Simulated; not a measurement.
Consider ZnS in the zinc blende structure (space group F-43m, No. 216; a = 5.443 Å). Axes: x, y, z lie along the cube axes.

(Cell as relaxed with PBE.)

Levels (PAW, earlier PAW set): PBE (420 eV, without spin-orbit coupling); r2SCAN (500 eV, spin-orbit coupling left out).

Each level relaxes its own structure.

```tsv
base	PBE	r2SCAN
volume per atom	20.16 Å³	19.58 Å³
lattice parameter a	5.443 Å	5.390 Å
band gap	2.01 eV	2.70 eV
```

One thing is altered: the cell is compressed by 0.35 % along x with no lateral relaxation; the atoms relax in the strained cell.

| quantity | PBE | r2SCAN |
|---|---|---|
| band gap | 2.02 eV | 2.70 eV |
| electron mass | 0.17 mₑ (at Γ) | 0.19 mₑ (at Γ) |
| gap character | direct at Γ | direct at Γ |

PBE's band gap lies 0.686 eV below r2SCAN's; the two agree on the gap character. Neither level is exact; r2SCAN is the comparison here, not a measurement.

Masses are band curvatures over ±0.01 Å⁻¹ around the edge. Stability against distortions was not tested. Labels are those of the standard path for the cell's own space group.
